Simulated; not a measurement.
Slab thickness and the (100) surface of rock-salt NbC: the same face, mesh and vacuum, all atoms relaxed in the 1x1 cell under the symmetry of the ideal cut; the real face may buckle or reconstruct.

Level of theory: PBE (plane waves to 420 eV, PAW).

```json
[
 {"atoms": "4", "thickness (Å)": "2.2", "γ (J/m²)": "?", "work function, top face (eV)": "?", "rough cost": "very roughly 30 core-seconds"},
 {"atoms": "6", "thickness (Å)": "4.6", "γ (J/m²)": "?", "work function, top face (eV)": "?", "rough cost": "very roughly 30 core-seconds"},
 {"atoms": "8", "thickness (Å)": "6.8", "γ (J/m²)": "1.42", "work function, top face (eV)": "3.60", "rough cost": "about 60 core-seconds (a rough figure)"},
 {"atoms": "10", "thickness (Å)": "9.1", "γ (J/m²)": "1.44", "work function, top face (eV)": "3.69", "rough cost": "roughly 70 core-seconds"},
 {"atoms": "12", "thickness (Å)": "11.3", "γ (J/m²)": "1.37", "work function, top face (eV)": "3.71", "rough cost": "very roughly 4 core-minutes"},
 {"atoms": "14", "thickness (Å)": "13.5", "γ (J/m²)": "1.42", "work function, top face (eV)": "3.72", "rough cost": "very roughly 3 core-minutes"},
 {"atoms": "16", "thickness (Å)": "15.8", "γ (J/m²)": "1.42", "work function, top face (eV)": "3.72", "rough cost": "around 3 core-minutes (rough)"},
 {"atoms": "20", "thickness (Å)": "20.3", "γ (J/m²)": "1.40", "work function, top face (eV)": "3.74", "rough cost": "around 6 core-minutes (rough)"},
 {"atoms": "24", "thickness (Å)": "24.8", "γ (J/m²)": "1.39", "work function, top face (eV)": "?", "rough cost": "about 8 core-minutes (a rough figure)"}
]
```

Q: Some entries are withheld; supply them.

A: 
- 4, γ (J/m²): 1.54
- 4, work function, top face (eV): 3.39
- 6, γ (J/m²): 1.43
- 6, work function, top face (eV): 3.53
- 24, work function, top face (eV): 3.75
